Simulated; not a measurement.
The reference is K₂S in the anti-fluorite structure (space group Fm-3m, No. 225; a = 7.4620 Å). Axes: x, y, z lie along the cube axes.

Level of theory: PBE/PAW, no spin-orbit coupling.

Base values:

```
Item                              Value
-----------------------------  --------
Shortest interatomic distance  323.1 pm
Band gap                        2.32 eV
Pressure                       0.01 GPa
Smallest direct gap             2.50 eV
```

Modification: the cell is compressed by 3.00 % along z with no lateral relaxation, atoms relaxed at fixed cell.

Question: How does this affect the shortest interatomic distance?

Answer: The shortest interatomic distance falls by 3.2 pm to 319.9 pm.

Question: How does this affect the band gap?

Answer: The band gap grows by 0.055 eV to 2.38 eV.

Question: What does the calculation give for the pressure after the change?

Answer: The pressure (mean of the normal stresses, compression positive) increases by 0.587 GPa (0.01 GPa → 0.59 GPa).

Question: Estimate the effect on the smallest direct gap.

Answer: The smallest direct gap rises by 0.08 eV (2.50 eV → 2.58 eV).

The cells carry an imposed strain or load. Whether these cells are dynamically stable was not tested.
